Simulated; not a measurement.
## BaTe: response to strain

Start from BaTe in the rock salt structure (space group Fm-3m, No. 225; a = 7.064 Å). Axes: x, y, z lie along the cube axes.

Strains are applied to the cell and any free atomic positions relax.

Computed with PBE (plane waves to 420 eV, PAW, no spin-orbit coupling).

Notes on the quantities. energy relative to the base: free energy F.

```json
[
 {"variant": "base", "band gap": "1.66 eV", "smallest direct gap": "2.01 eV", "energy relative to the base": "0 meV/atom"},
 {"variant": "tensor shear ε_xy = +1.71 %", "band gap": "___", "smallest direct gap": "___", "energy relative to the base": "___"},
 {"variant": "tensor shear ε_xy = +0.29 %", "band gap": "1.65 eV", "smallest direct gap": "2.00 eV", "energy relative to the base": "+0.1 meV/atom"},
 {"variant": "tensor shear ε_xy = +0.86 %", "band gap": "1.63 eV", "smallest direct gap": "1.97 eV", "energy relative to the base": "+0.5 meV/atom"},
 {"variant": "tensor shear ε_xy = +0.57 %", "band gap": "1.64 eV", "smallest direct gap": "1.98 eV", "energy relative to the base": "+0.2 meV/atom"},
 {"variant": "tensor shear ε_xy = +1.43 %", "band gap": "1.60 eV", "smallest direct gap": "1.95 eV", "energy relative to the base": "+1.3 meV/atom"},
 {"variant": "tensor shear ε_xy = +1.14 %", "band gap": "1.62 eV", "smallest direct gap": "1.96 eV", "energy relative to the base": "+0.8 meV/atom"},
 {"variant": "tensor shear ε_xy = +2.00 %", "band gap": "1.58 eV", "smallest direct gap": "1.92 eV", "energy relative to the base": "+2.5 meV/atom"}
]
```

Task: What belongs in the blanks?

Result: 
- tensor shear ε_xy = +1.71 %, band gap: 1.59 eV
- tensor shear ε_xy = +1.71 %, smallest direct gap: 1.93 eV
- tensor shear ε_xy = +1.71 %, energy relative to the base: +1.8 meV/atom

With Te present, leaving out spin-orbit coupling can change the band edges. Whether these cells are dynamically stable was not tested.

The program is a code for electronic structure.
